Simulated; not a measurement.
Take La2O3 (space group P-3m1, No. 164; a = 3.906 Å, c = 6.040 Å) as the base.

It is then changed as follows: Se takes the place of O on all its sites; the structure is relaxed again.

Levels (PAW): PBEsol (420 eV, scalar-relativistic without spin-orbit coupling); PBEsol+SOC (420 eV, noncollinear with spin-orbit coupling).

The geometry is relaxed with PBEsol.

| Quantity | Value |
|---|---|
| PBEsol lowest conduction level above the VBM at special points | Γ 1.68 eV; M 1.76 eV; K 1.93 eV; A 2.12 eV |
| PBEsol hole mass | 0.26 mₑ along c, 0.42 mₑ across (at Γ) |
| PBEsol valence-band top at Γ | 0.00, -0.61, -0.61 eV |

Problem. Predict the lowest conduction level above the VBM at special points, hole mass and valence-band top at Γ from PBEsol+SOC.

Solution. The lowest conduction level above the VBM at special points becomes Γ 1.63 eV; M 1.73 eV; K 1.89 eV; A 2.07 eV (PBEsol: Γ 1.68 eV; M 1.76 eV; K 1.93 eV; A 2.12 eV); the hole mass becomes 0.27 mₑ along c, 0.41 mₑ across (at Γ) (PBEsol: 0.26 mₑ along c, 0.42 mₑ across (at Γ)); the valence-band top at Γ (three highest Kramers pairs, from the VBM) becomes 0.00, -0.52, -0.83 eV (PBEsol: 0.00, -0.61, -0.61 eV).

Single points use the geometry relaxed with PBEsol. The spin-orbit shifts are approximate. The levels and masses belong to the bands next to the band gap. Effective masses come from finite differences of ±0.01 Å⁻¹. Stability against distortions was not tested. As relaxed here, La2Se3 is a hypothetical phase, not in the database extracts checked.
